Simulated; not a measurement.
Structures of equal composition on the (100) surface of rock-salt TaC: a layer of Cu, one atom over each C; a layer of Cu, one atom over each Ta. The slabs share one bottom face, and each structure is named by its start. These are constructed structures in small cells; real faces may alloy, dewet or reconstruct in larger ones, and not all known structures of the face are among them. Slabs of about 14 Å with all that they carry, Fermi-Dirac smearing of 0.1 eV. Bottom of the slabs: a bare face, its two planes held. Relaxed from the named starts with such symmetry as they have, on meshes of like density; energies extrapolated to zero smearing; no spin-orbit coupling, no U. Spin-polarised runs, if any, are marked in brackets, and their order is one that fits the cell; the others ran without spin.

Host crystal: rock-salt TaC, a metal or without a clear band gap (PBE).

The numbers are results of PBE (plane waves to 420 eV, PAW), not measurements.

**Question.** Order them by energy per 1x1 cell (lowest first) at the level PBE.

**Answer.** a layer of Cu, one atom over each C (0.000 eV), a layer of Cu, one atom over each Ta (0.795 eV)
